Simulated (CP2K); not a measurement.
Input and output of a self-consistent single point for a (001) slab of Pb (cut from a parent of space group no. 194; 4 atoms in the cell) (CP2K).

Method of the run: CP2K with PBEsol, GPW, DZVP-MOLOPT-SR-GTH basis, GTH-PBE potentials (GTH_POTENTIALS).

```xyz
4
Lattice="3.5244 0.0000 0.0000 -1.7622 3.0522 0.0000 0.0000 0.0000 22.6215" Properties=species:S:1:pos:R:3 pbc="T T T"
Pb     0.0000     0.0000    15.6215
Pb     0.0000     0.0000     9.8739
Pb     0.0000     2.0348     7.0000
Pb     1.7622     1.0174    12.7477
```

Reference input (self-consistent single point, DFT PBE, GPW, DZVP-MOLOPT-SR-GTH basis, GTH-PBE potentials (GTH_POTENTIALS)): CUTOFF = 400 Ry; REL_CUTOFF = 60 Ry; SMEAR/METHOD = FERMI_DIRAC; ELECTRONIC_TEMPERATURE = 1578.21 K; KPOINTS/SCHEME = MONKHORST-PACK 11 11 1; XC_FUNCTIONAL = PBE; Pb/BASIS_SET = DZVP-MOLOPT-SR-GTH; Pb/POTENTIAL = GTH-PBE-q4; METHOD = GPW; EPS_DEFAULT = 1e-10; NGRIDS = 4; SCF_GUESS = ATOMIC. This run's input differs from it in these lines:

```diff
@@ -42,3 +42,6 @@
     &XC
-      &XC_FUNCTIONAL PBE
+      &XC_FUNCTIONAL
+        &PBE
+          PARAMETRIZATION PBESOL
+        &END PBE
       &END XC_FUNCTIONAL
```

Log, with long lists cut:

```
 SCF WAVEFUNCTION OPTIMIZATION

  Step     Update method      Time    Convergence         Total energy    Change
     1 NoMix/Diag. 0.20E+00      -     0.26072626       -14.3293058667 -1.43E+01
     2 Broy./Diag. 0.20E+00      -     0.01117372       -14.4007418000 -7.14E-02
     3 Broy./Diag. 0.20E+00      -     0.01624076       -14.3217130996  7.90E-02
     4 Broy./Diag. 0.20E+00      -     0.00723839       -14.2641083225  5.76E-02
     5 Broy./Diag. 0.20E+00      -     0.00065728       -14.2559174878  8.19E-03
     6 Broy./Diag. 0.20E+00      -     0.00141098       -14.2530074820  2.91E-03
   [... 16 lines left out ...]
    23 Broy./Diag. 0.20E+00      -     0.00000047       -14.2599819575  1.15E-06
    24 Broy./Diag. 0.20E+00      -     0.00000016       -14.2599818591  9.84E-08
    25 Broy./Diag. 0.20E+00      -     0.00000014       -14.2599822711 -4.12E-07
    26 Broy./Diag. 0.20E+00      -     0.00000008       -14.2599825774 -3.06E-07
  *** SCF run converged in    26 steps ***

  Overlap energy of the core charge distribution:               0.00000000000124
  Self energy of the core charge distribution:                -29.23735493688778
  Core Hamiltonian energy:                                      5.76947612967620
  Hartree energy:                                              13.14410681577844
  Exchange-correlation energy:                                 -3.93182791684845
  Electronic entropic energy:                                  -0.00438266937570
  Fermi energy:                                                 0.01254289992251

  Total energy:                                               -14.25998257742943
  Total energy (extrapolated to T->0):                        -14.25779124274158

   [... lines left out ...]

 STRESS| Analytical stress tensor [bar]
 STRESS|                        x                   y                   z
 STRESS|      x       -4.03685368673E+03  -1.17108747184E-02  -1.21617823177E-02
 STRESS|      y       -1.17108747184E-02  -4.03684582553E+03  -5.88136971668E-03
 STRESS|      z       -1.21617823177E-02  -5.88136971668E-03  -3.52254731832E+03
 STRESS| 1/3 Trace                                            -3.86541561019E+03
```

The run converged in 26 iterations. Against the reference run the largest force goes from 0.326 to 0.305 eV/Å.

The starting cell comes from a database of computed structures (which also holds hypothetical and non-ambient phases and stackings), without a prior relaxation at this level. The slab is cut from that crystal, and its faces are unrelaxed. The two faces of this cut differ, and no dipole correction was used. Values carry the incompleteness of an atom-centred basis. The potentials were made for another functional than the one used.

Cost on one core of a shared machine: roughly 60 s.
